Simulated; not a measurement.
We consider chalcopyrite LiInTe2, described by PBE+SOC (PAW).

Input:

Input:
```yaml
crystal:
  lattice:
    - [-3.2198361384, 3.2198361384, 6.3209183107]
    - [3.2198361384, -3.2198361384, 6.3209183107]
    - [3.2198361384, 3.2198361384, -6.3209183107]
  atoms:
    - { symbol: Li, position: [0.0, 0.0, 0.0] }
    - { symbol: Li, position: [0.75, 0.25, 0.5] }
    - { symbol: In, position: [0.5, 0.5, 0.0] }
    - { symbol: In, position: [0.25, 0.75, 0.5] }
    - { symbol: Te, position: [0.875, 0.8829825358, 0.5079825358] }
    - { symbol: Te, position: [0.1170174642, 0.625, -0.0079825358] }
    - { symbol: Te, position: [0.375, 0.3670174642, 0.4920174642] }
    - { symbol: Te, position: [0.6329825358, 0.125, 1.0079825358] }
basis:
  ecutwfc: 520
  ecutrho_ratio: 4
  xc_grid: 2
kpoints:
  mp_grid: { grid: [8, 8, 8] }
hamiltonian:
  xc: pbe
  dispersion: none
  pseudopotentials: { kind: paw }
scf:
  occupations: { method: fermi_dirac, width: 0.01 }
output:
  forces: true
  stress: true
  eigenvalues: true
magnetization:
  noncollinear: true
  spin_orbit: true
relax:
  f_tol: 0.004
  escape_saddle: false
  max_steps: 80
  cell: { stress_tol: 0.02, fix: [volume] }
```

From the output:

```
Relaxation: its limit of steps is 80 (relax.max_steps)
Crystal: 8 atoms, lattice volume = 262.125 Å³
Basis set: ecut = 520 eV, 7019 PW (Γ), exchange–correlation on 120×120×120 points (8 copies of the dense FFT grid, shifted against one another)
Bands: 116, of which v1, the nominal top of the filled ones, is band 96 counted from 1 (95 counted from 0)
Symmetry: 8 space group operations + 8 with time reversal
k-points: 59 of 512 (time reversal used)
Initial density: superposition of atomic densities (chi_scale 0.1, normalization cell, long waves kept (reshape's long-wave potential 0.00 eV rms))
Functional: x = pbe(κ = 0.804, μ = 0.2195149727645171), c = pbe(β = 0.06672455060314922)
spin=Noncollinear: Resta preconditioning applied to the charge; magnetization (m_x, m_y, m_z) channels mix plain (no charge-response kernel on spin).
SCF 1 converged in 8 iterations: F = -39544.654566 eV  dr2 = 8.39e-8
Crystal: 8 atoms, lattice volume = 262.125 Å³
Initial density: handed on by an earlier stage of this run
spin=Noncollinear: Resta preconditioning applied to the charge; magnetization (m_x, m_y, m_z) channels mix plain (no charge-response kernel on spin).
SCF 2 converged in 5 iterations: F = -39544.636629 eV  dr2 = 3.56e-7
Crystal: 8 atoms, lattice volume = 262.125 Å³
  ...
Basis set: ecut = 520 eV, 7075 PW (Γ), exchange–correlation on 120×120×120 points (8 copies of the dense FFT grid, shifted against one another)
spin=Noncollinear: Resta preconditioning applied to the charge; magnetization (m_x, m_y, m_z) channels mix plain (no charge-response kernel on spin).
SCF 4 converged in 4 iterations: F = -39544.665480 eV  dr2 = 2.91e-9
Crystal: 8 atoms, lattice volume = 262.125 Å³
spin=Noncollinear: Resta preconditioning applied to the charge; magnetization (m_x, m_y, m_z) channels mix plain (no charge-response kernel on spin).
SCF 5 converged in 5 iterations: F = -39544.665517 eV  dr2 = 1.50e-10
Crystal: 8 atoms, lattice volume = 262.125 Å³
spin=Noncollinear: Resta preconditioning applied to the charge; magnetization (m_x, m_y, m_z) channels mix plain (no charge-response kernel on spin).
SCF 6 converged in 6 iterations: F = -39544.665517 eV  dr2 = 7.59e-12
SCF converged after 6 iterations
Free energy (F): -39544.665517 eV
Internal energy: -39544.665517 eV  (E = F + TS)
E sigma→0 (E₀):  -39544.665517 eV
Fermi energy:    5.979401 eV
--- Forces (eV/Å), atoms counted from 1 ---
  atom   1  Li     0.00000000     0.00000000     0.00000000
  atom   2  Li     0.00000000    -0.00000000     0.00000000
  atom   3  In     0.00000000    -0.00000000     0.00000000
  atom   4  In    -0.00000000     0.00000000     0.00000000
  atom   5  Te    -0.00000726     0.00000000     0.00000000
  atom   6  Te     0.00000000     0.00000726     0.00000000
  atom   7  Te     0.00000726    -0.00000000    -0.00000000
  atom   8  Te     0.00000000    -0.00000726     0.00000000
--- Stress (GPa, compression-positive) ---
        1.038925      -0.000000       0.000000
       -0.000000       1.038925      -0.000000
        0.000000      -0.000000       1.047020
  P = ⅓ Tr σ = 1.0416 GPa (10.416 kbar)
```

The cell is one volume of an energy–volume scan, off the minimum.

It cost around 40 core-minutes (rough) of CPU time.
